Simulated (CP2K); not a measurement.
Variants of one calculation on MgNb2O5 (C2/m, 8 atoms in the cell)

```yaml
crystal:
  lattice:
    - [7.22333, 0.00000, 0.00000]
    - [6.27250, 3.58222, 0.00000]
    - [-0.05919, -0.01571, 4.03755]
  atoms:
    - { symbol: Mg, position: [0.50000, 0.50000, 0.50000] }
    - { symbol: Nb, position: [0.85577, 0.85577, 0.99045] }
    - { symbol: Nb, position: [0.14423, 0.14423, 0.00955] }
    - { symbol: O, position: [0.88238, 0.88238, 0.49441] }
    - { symbol: O, position: [0.11762, 0.11762, 0.50559] }
    - { symbol: O, position: [0.00000, 0.00000, 0.00000] }
    - { symbol: O, position: [0.69564, 0.69564, 0.01581] }
    - { symbol: O, position: [0.30436, 0.30436, 0.98419] }
```

Base run A: PBEsol, GPW, DZVP-MOLOPT-SR-GTH basis, GTH-PBE potentials (GTH_POTENTIALS) in CP2K, self-consistent single point.

Its settings: CUTOFF = 1000 Ry; REL_CUTOFF = 50 Ry; SMEAR/METHOD = FERMI_DIRAC; ELECTRONIC_TEMPERATURE = 1160.45 K; KPOINTS/SCHEME = MONKHORST-PACK 5 5 5; XC_FUNCTIONAL = PBE:PBESOL; Mg/BASIS_SET = DZVP-MOLOPT-SR-GTH; Mg/POTENTIAL = GTH-PBE-q10; Nb/BASIS_SET = DZVP-MOLOPT-SR-GTH; Nb/POTENTIAL = GTH-PBE-q13; O/BASIS_SET = DZVP-MOLOPT-SR-GTH; O/POTENTIAL = GTH-PBE-q6; METHOD = GPW; EPS_DEFAULT = 1e-10; NGRIDS = 5; SCF_GUESS = ATOMIC; EPS_SCF = 1e-06; MAX_SCF = 100; ADDED_MOS = 11; MIXING/METHOD = BROYDEN_MIXING.

The starting cell comes from a database of computed structures (which also holds hypothetical and non-ambient phases and stackings), without a prior relaxation at this level. Spin polarisation is off. Values carry the incompleteness of an atom-centred basis. The potentials were made for another functional than the one used. In the base run, with a pressure of about -8 GPa the cell is away from its equilibrium volume at this level. Without a gap this mesh is coarse (it stands for a supercell whose shortest vector is 19 Å).

ΔF is the free energy per atom less that of run A. A dash stands where there is no value to compare (another energy zero or no entropy term, no result, no spin, no clean gap, or a mesh too coarse for one). Absolute energies have different zeros for different potentials, functionals, Hubbard and dispersion terms and are not compared across them.

Runs:
- B: FULL_GRID: default → T
- C: SMEAR/METHOD: FERMI_DIRAC → MARZARI_VANDERBILT; ELECTRONIC_TEMPERATURE: 1160.45 K → default; SIGMA: default → 0.2 eV
- D: lattice scaled by 0.97; CUTOFF: 1000 Ry → 600 Ry
- E: MIXING/NBUFFER: 8 → 10
- F: KPOINTS/SYMMETRY: default → T; SYMMETRY_BACKEND: default → SPGLIB
- G: REL_CUTOFF: 50 Ry → 20 Ry
- H: Mg/BASIS_SET: DZVP-MOLOPT-SR-GTH → DZVP-MOLOPT-PBE-GTH-q10; Nb/BASIS_SET: DZVP-MOLOPT-SR-GTH → DZVP-MOLOPT-PBE-GTH-q13; O/BASIS_SET: DZVP-MOLOPT-SR-GTH → DZVP-MOLOPT-PBE-GTH-q6; GTH-PBE potentials taken from: GTH_POTENTIALS → POTENTIAL_UZH

```json
[
 {"run": "A", "ΔF (meV/atom)": "0.00", "pressure (GPa)": "-7.60", "largest force (eV/Å)": "0.234", "k-points": "63"},
 {"run": "B", "ΔF (meV/atom)": "0.00", "pressure (GPa)": "-7.60", "largest force (eV/Å)": "0.234", "k-points": "125"},
 {"run": "C", "ΔF (meV/atom)": "7.0", "pressure (GPa)": "-7.71", "largest force (eV/Å)": "0.252", "k-points": "63"},
 {"run": "D", "ΔF (meV/atom)": "-3.9", "pressure (GPa)": "11.38", "largest force (eV/Å)": "0.242", "k-points": "63"},
 {"run": "E", "ΔF (meV/atom)": "0.00", "pressure (GPa)": "-7.60", "largest force (eV/Å)": "0.234", "k-points": "63"},
 {"run": "F", "ΔF (meV/atom)": "0.00", "pressure (GPa)": "-7.60", "largest force (eV/Å)": "0.234", "k-points": "39"},
 {"run": "G", "ΔF (meV/atom)": "-32.2", "pressure (GPa)": "-5.42", "largest force (eV/Å)": "0.812", "k-points": "63"},
 {"run": "H", "ΔF (meV/atom)": "–", "pressure (GPa)": "-6.55", "largest force (eV/Å)": "0.170", "k-points": "63"}
]
```

Run D against A: The free energy goes down by 3.9 meV/atom, the pressure goes from -7.60 to 11.38 GPa and the largest force goes from 0.234 to 0.242 eV/Å. The cell and the grid cutoff change together here, so the small energy difference is not that of compression alone.

Run H against A: The pressure goes from -7.60 to -6.55 GPa and the largest force goes from 0.234 to 0.170 eV/Å.

Run C against A: The free energy rises by 7.0 meV/atom, the pressure goes from -7.60 to -7.71 GPa and the largest force goes from 0.234 to 0.252 eV/Å.
